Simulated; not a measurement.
# CdTe: biaxial strain −0.37 %, plane normal [111], relaxed out of plane

Base system: CdTe in the zinc blende structure (space group F-43m, No. 216; a = 6.6186 Å). Axes: x, y, z lie along the cube axes.

One thing is altered: biaxial strain −0.37 %, plane normal [111], relaxed out of plane (Cartesian); in-plane vectors clamped, the third vector and the atoms free.

The values are results of plane-wave PAW DFT at the PBE level (unnamed code 420 eV), no spin-orbit coupling, earlier PAW set, not measurements. k-mesh 9×9×9 (Γ-centred); smearing 0.05 eV (Fermi–Dirac).

| quantity | base | changed | shift |
|---|---|---|---|
| volume per atom | 36.24 Å³ | 36.08 Å³ | -0.16 Å³ |
| space group | F-43m (No. 216) | R3m (No. 160) | – |
| energy relative to the base (free energy F) | 0 meV/atom | +0.2 meV/atom | +0.2 meV/atom |
| pressure (mean of the normal stresses, compression positive) | 0.00 GPa | 0.17 GPa | +0.161 GPa |
| band gap | 0.58 eV | 0.59 eV | +0.003 eV |
| gap character | direct at Γ | direct at Γ | – |
| electron mass | 0.053 mₑ (at Γ) | 0.054 mₑ (at Γ) | – |
| valence-band top at Γ (three highest levels, from the VBM) | 0.00, 0.00, 0.00 eV | 0.00, 0.00, -0.03 eV | – |
| valley order (the lowest conduction-band minima on the path, energy above the VBM, named in the base's zone) | Γ 0.58 eV; L along ⟨111⟩ 1.76 eV | Γ 0.59 eV; L along [1-11] 1.74 eV; L along [111] 1.79 eV | – |
| out-of-plane strain | – | +0.29 % | – |
| mean in-plane stress (compression positive) | – | +0.2 GPa | – |

Final structure (turned so that z lies along the plane normal):

```
CELL_PARAMETERS angstrom
      4.66274     0.00000     0.00000
      2.33137     4.03805     0.00000
      2.33137    -1.34602     3.83217
ATOMIC_POSITIONS crystal
  Te 0.49919 0.75041 0.25122
  Cd 0.00081 0.99959 0.99878
```

Spin-orbit coupling, missing from the scalar runs, can matter with Te. Masses are band curvatures over ±0.01 Å⁻¹ around the edge. Stability against distortions was not tested. k-point labels follow each cell's own Brillouin zone.
